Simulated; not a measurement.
Input:

```yaml
crystal:
  lattice:
    - [0.00000, 3.08867, 3.08867]
    - [3.08867, 0.00000, 3.08867]
    - [3.08867, 3.08867, 0.00000]
  atoms:
    - { symbol: Sb, position: [0.75000, 0.75000, 0.75000] }
    - { symbol: Al, position: [0.00000, 0.00000, 0.00000] }
```

A single point on AlAs with a change (As → Sb), its geometry relaxed with r2SCAN.

Level of theory: HSE06, PAW, cutoff 420 eV, noncollinear with spin-orbit coupling. Settings: 6×6×6 k-points, 0.01 eV Fermi–Dirac smearing.

Question: Predict the valence-band top at Γ (three highest Kramers pairs, from the VBM).

Answer: 0.00, 0.00, -0.72 eV.

Question: What band gap does the calculation give?

Answer: 1.55 eV.

Single points use the geometry relaxed with r2SCAN. The hybrid gap comes from the SCF mesh plus the semilocal run's edge points and a few special points and is an upper bound. Whether these cells are dynamically stable was not tested. The cell was made from AlAs by this change: As → Sb.
